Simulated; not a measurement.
## Response to strain in PtSe2

The parent structure is PtSe2 in the CdI2 type structure (space group P-3m1, No. 164; a = 3.739 Å, c = 4.635 Å; layered; relaxed with 0.1 eV smearing).

Strains are applied to the cell and any free atomic positions relax.

Calculations: PBEsol-D3(BJ), no SOC.

Notes on the quantities. pressure: mean of the normal stresses, compression positive; energy relative to the base: free energy F.

```csv
variant,pressure,largest internal atomic displacement,energy relative to the base
base,0.0 GPa,–,0 meV/atom
isotropic strain −3.00 %,11.7 GPa,0.064 Å,+54 meV/atom
isotropic strain −2.50 %,9.4 GPa,0.054 Å,+37 meV/atom
isotropic strain −1.50 %,5.2 GPa,0.033 Å,+13 meV/atom
isotropic strain −1.00 %,3.3 GPa,0.023 Å,+5.5 meV/atom
isotropic strain +0.50 %,-1.4 GPa,0.012 Å,+1.3 meV/atom
isotropic strain +1.50 %,-4.0 GPa,0.036 Å,+11 meV/atom
isotropic strain +2.00 %,-5.1 GPa,0.049 Å,+19 meV/atom
isotropic strain +2.50 %,-6.1 GPa,0.062 Å,+30 meV/atom
isotropic strain +3.00 %,-7.0 GPa,0.075 Å,+42 meV/atom
```

Whether these cells are dynamically stable was not tested. The final runs are not spin-polarised.
